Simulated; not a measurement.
Be on the B site (Be_B) in bulk hexagonal BN (AA') (start: the B site; 128-site cell, 2×2×2 Γ-centred sampling). These are PBE-D3(BJ), PAW (plane waves to 420 eV) values and carry that method's errors. Total energies of the localised charge states, counted from that of charge 0, and their image corrections (point charge with alignment); the host's valence-band maximum lies at 4.807 eV on the cells' energy zero and its gap is 4.23 eV.

| charge | moment (μB) | E − E(first) (eV) | correction (eV) |
|---|---|---|---|
| 0 | 1.0 | 0.000 | 0.000 |
| −1 | not spin-polarised | 5.125 | 0.337 |

Task: Derive the transition levels above the valence-band maximum and say which of them are thermodynamic.

Result: A level is the Fermi energy at which two charges have equal formation energy: ε(q/q′) = [E(q′) + corr(q′) − E(q) − corr(q)] / (q − q′) − E_VBM.
ε(0/−1) = [(5.125 + 0.337) − (0.000 + 0.000)] / 1 − 4.807 = 0.66 eV
Thermodynamic levels at least 0.1 eV inside the gap: (0/−1) at 0.66 eV. They hold to tenths of an eV in this cell. Charges with a result: +1, 0, −1. Others weren't obtained, and one of them could lie lower, also by skipping a charge. At charge +1 the carrier sat in host band states, shallow at most. Flagged in the runs: a doubtful potential alignment, a strain field that reaches the edge of the cell.
